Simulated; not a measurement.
System: RbMgH3 (P6₃/mmc, No. 194; start mp-23738). Method: G0W0@PBEsol (plane waves, hard PAW, contour deformation).

The cell is the one relaxed with PBEsol.

The quasiparticle gap at Γ at a fixed k mesh 3×3×2:

| response cutoff | value (eV) |
|---|---|
| 75 eV, 1136 empty bands | 4.830 |
| 100 eV, 1749 empty bands | 4.888 |
| 125 eV, 2444 empty bands | 4.930 |
| 150 eV, 3213 empty bands | 4.962 |

### Question
Taking the value to converge with the response cutoff E as E^(−3/2), extrapolate from the last two rows.

### Answer
With y = y∞ + c/w and weights w = 1398 and 1837 for the last two rows, y∞ = (w2 y2 − w1 y1)/(w2 − w1) = (1837 × 4.962 − 1398 × 4.930)/439 = 5.064 eV, which lies 0.102 beyond the last row. Successive pairs of rows give 4.996, 5.036, 5.064. These still climb from pair to pair, so the assumed law doesn't yet hold well over these cutoffs and the limit is only a rough one.

The other settings are not extrapolated, so this is the limit in one setting alone.

The smallest gap on this mesh is indirect: 4.71 eV at the 150 eV cutoff, from the valence top at (0, 1/3, 0) to the conduction bottom at Γ.

Spin–orbit coupling is not included.

A start named mp-… is a Materials Project structure, which can be a computed phase never made.
